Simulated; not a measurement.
The structure below was relaxed with PBEsol (plane waves to 420 eV, PAW, no spin-orbit coupling).

```
CELL_PARAMETERS angstrom
      0.00000     3.25498     3.25498
      3.25498     0.00000     3.25498
      3.25498     3.25498     0.00000
ATOMIC_POSITIONS crystal
  Te 0.25000 0.25000 0.25000
  Hg 0.00000 0.00000 0.00000
```

Q: Find the space group and the Wyckoff positions.

A: Space group F-43m (No. 216); a = b = c = 6.510 Å, α = β = γ = 90.00°

```csv
atom,site,symmetry,x,y,z
Te,4c,-43m,0.2500,0.2500,0.2500
Hg,4a,-43m,0.0000,0.0000,0.0000
```

Q: Describe the coordination.

A: The crystal has 8 atoms in its conventional cell. Cell: a = b = c = 6.510 Å, α = β = γ = 90.00°. Te is surrounded by 4 Hg at 2.819 Å (tetrahedral). Hg is coordinated by 4 Te at 2.819 Å (tetrahedral). (Neighbours: up to the widest gap in distance over summed covalent radii, below 1.35, at either atom; cation-cation and far metal-metal contacts left out.)

Relaxations can't break the symmetry they start with, and stability was not tested.

The program is a quantum-chemistry and plane-wave code.
